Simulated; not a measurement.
Levels about the gap of amorphous Si$_{24}$O$_{48}$Co (73 atoms in a cell of 1137 Å³, 2.19 g/cm³; zone centre alone, so wide bands show as single levels with stretches between that a denser mesh fills), at the geometry that PBE relaxed, where it gives 0.0 GPa on a denser mesh. Exact exchange is cut at the faces of this small cell, which leaves a finite-size error. The participation number counts the atoms over which a state spreads; weights are charges in smoothed Voronoi cells. The levels come from a single point, so bond lengths are those of that geometry. Method of the levels: HSE06, scalar-relativistic without spin-orbit coupling. Sampling: the zone centre alone; Fermi-Dirac width 0.01 eV; collinear spin, started from moments on atoms; no Hubbard U, moments started parallel, and no other order was tried (at the end a net moment of 3.0 μB). In the spin-polarised cell the level spacing at the Fermi energy can part levels of unlike spin. At PBE the levels at both edges of the gap are localised (band-tail or defect states), and the nearest spread-out levels lie 5.4 eV apart at the zone centre.

Preparation: random packing, a CHGNet melt and quench, and a DFT relaxation. O atoms were pushed apart under 1.9 Å during the dynamics, to hinder bonds among them. The hot cell started wider than the set density and was brought back towards it in steps. It is the lowest in DFT energy of 2 quenches. It is a model cell: composition and starting density were chosen by hand, and all elements were melted together. No dispersion term was used. Its density started from a set value of 2.27 and ended at 2.19 g/cm³. The simulated quench (nominally 480 K/ps over its main leg) is rapid and tends to freeze in more defects than a deposited or slowly cooled glass has. One small periodic cell is one sample of the glass; other quenches scatter about these values. Volume and shape were free in the relaxation.

```csv
"E - E(highest filled), eV",filling,spin,participation number,largest on,weight Co,weight O,weight Si
-2.00,filled,up,1.5,"Co, 2 neighbours",0.79,0.19,0.01
-1.84,filled,up,1.8,"Co, 2 neighbours",0.72,0.26,0.02
-1.42,filled,up,1.7,"Co, 2 neighbours",0.77,0.18,0.04
-1.29,filled,up,2.6,"Si, 3 neighbours",0.04,0.35,0.61
-0.80,filled,dn,1.2,"Co, 2 neighbours",0.93,0.07,0.01
-0.70,filled,dn,1.2,"Co, 2 neighbours",0.89,0.10,0.01
0.00,filled,dn,1.5,"Co, 2 neighbours",0.82,0.16,0.02
2.01,empty,dn,3.0,"Si, 3 neighbours",0.01,0.39,0.61
3.26,empty,up,43.8,"Co, 2 neighbours",0.08,0.69,0.23
3.48,empty,dn,41.5,"Co, 2 neighbours",0.08,0.64,0.28
4.35,empty,dn,1.9,"Co, 2 neighbours",0.72,0.22,0.05
4.49,empty,dn,2.3,"Co, 2 neighbours",0.66,0.27,0.07
4.65,empty,up,32.1,"Co, 2 neighbours",0.10,0.66,0.23
4.70,empty,up,30.1,"Co, 2 neighbours",0.12,0.71,0.18
```

Most localised among these is the filled level at -0.80 eV, on a Co atom, which has 2 neighbours (O 1.77 Å, O 1.95 Å).
